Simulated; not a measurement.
# A computed series for MgSe: response to strain

Take MgSe in the rock salt structure (space group Fm-3m, No. 225; a = 5.508 Å) as the base. Axes: x, y, z lie along the cube axes.

Strains are applied to the cell, with the other cell strains held at zero, and any free atomic positions relax.

Computed with Kohn–Sham DFT with the PBE functional, run with PAW and 420 eV plane waves, no SOC.

Notes on the quantities. energy relative to the base: free energy F.

| variant | band gap | electron mass | gap character | energy relative to the base |
|---|---|---|---|---|
| base | 1.77 eV | 0.48 mₑ along k, 0.24 mₑ across (at X) | – | 0 meV/atom |
| uniaxial strain ε_zz = −3.00 % | 1.69 eV | ? | indirect, Γ → M | +7.6 meV/atom |
| uniaxial strain ε_zz = −2.00 % | 1.72 eV | 0.46 mₑ along k, 0.24 mₑ across (at X) | indirect, Γ → M | +3.2 meV/atom |
| uniaxial strain ε_zz = −1.50 % | 1.73 eV | 0.47 mₑ along k, 0.24 mₑ across (at X) | indirect, Γ → M | +1.8 meV/atom |
| uniaxial strain ε_zz = −1.00 % | 1.74 eV | 0.47 mₑ along k, 0.24 mₑ across (at X) | indirect, Γ → M | +0.8 meV/atom |
| uniaxial strain ε_zz = −0.50 % | 1.76 eV | 0.47 mₑ along k, 0.24 mₑ across (at X) | indirect, Γ → M | +0.2 meV/atom |
| uniaxial strain ε_zz = +0.50 % | 1.74 eV | 0.48 mₑ along k, 0.24 mₑ across (at X) | indirect, Γ → X | +0.2 meV/atom |
| uniaxial strain ε_zz = +1.00 % | 1.71 eV | 0.47 mₑ along k, 0.24 mₑ across (at X) | indirect, Γ → X | +0.7 meV/atom |
| uniaxial strain ε_zz = +2.00 % | ? | 0.47 mₑ along k, 0.24 mₑ across (at X) | indirect, Γ → X | +2.7 meV/atom |
| uniaxial strain ε_zz = +3.00 % | 1.60 eV | 0.46 mₑ along k, 0.24 mₑ across (at X) | indirect, Γ → X | ? |

Q: Fill in the withheld entries from the trend.

A: 
- uniaxial strain ε_zz = −3.00 %, electron mass: 0.45 mₑ along k, 0.25 mₑ across (at X)
- uniaxial strain ε_zz = +2.00 %, band gap: 1.65 eV
- uniaxial strain ε_zz = +3.00 %, energy relative to the base: +5.9 meV/atom

Masses are band curvatures over ±0.01 Å⁻¹ around the edge. Along k means along the line from Γ to the band edge. No phonon test of stability was made. Labels under gap character are those of the standard path for the cell's own space group. The masses keep the cubic label X: under strain along z, the cubic X point on the z axis becomes M, and those on the x and y axes stay X.
